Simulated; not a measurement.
Here is the system:

End structure of the (111) surface of fcc Cu in its 1x1 cell, outermost plane spacing 2.10 Å in the ideal cut:

```xyz
2
Lattice="2.5668 0.0000 0.0000 -1.2834 2.2229 0.0000 0.0000 0.0000 18.5000" Properties=species:S:1:pos:R:3 pbc="T T T"
Cu     0.0000     1.4819     8.2220
Cu     1.2834     0.7410    10.2780
```

Slab: 2 atoms, 2.1 Å thick at the start (thin: gaps and levels are the slab's own); k 17x17x1, smearing 0.1 eV, dipole-corrected; all atoms relaxed; start symmetry kept, larger cells not searched; no spin, no spin-orbit, no U.

Question: Give the work function of the top face at the level PBE.

Answer: 4.77 eV

Question: What surface energy (mean of both faces) does PBE give?

Answer: 82 meV/Å²
